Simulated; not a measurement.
**GaP: response to strain**

Consider GaP in the zinc blende structure (space group F-43m, No. 216; a = 5.391 Å). Axes: x, y, z lie along the cube axes.

Strains are applied to the cell and any free atomic positions relax; under biaxial strain the out-of-plane vector relaxes too.

Method: DFT with LDA, PAW potentials and a 420 eV plane-wave cutoff, spin-orbit coupling left out.

Candidates:
(a) biaxial strain −1.50 %, plane normal [001], relaxed out of plane
(b) biaxial strain −2.00 %, plane normal [001], relaxed out of plane
(c) biaxial strain −2.50 %, plane normal [001], relaxed out of plane

Notes on the quantities. energy relative to the base: free energy F.

Question: Order them by energy relative to the base, lowest first.

Answer: (a) biaxial strain −1.50 %, plane normal [001], relaxed out of plane (+4.2 meV/atom), (b) biaxial strain −2.00 %, plane normal [001], relaxed out of plane (+7.6 meV/atom), (c) biaxial strain −2.50 %, plane normal [001], relaxed out of plane (+12 meV/atom)

Whether these cells are dynamically stable was not tested.
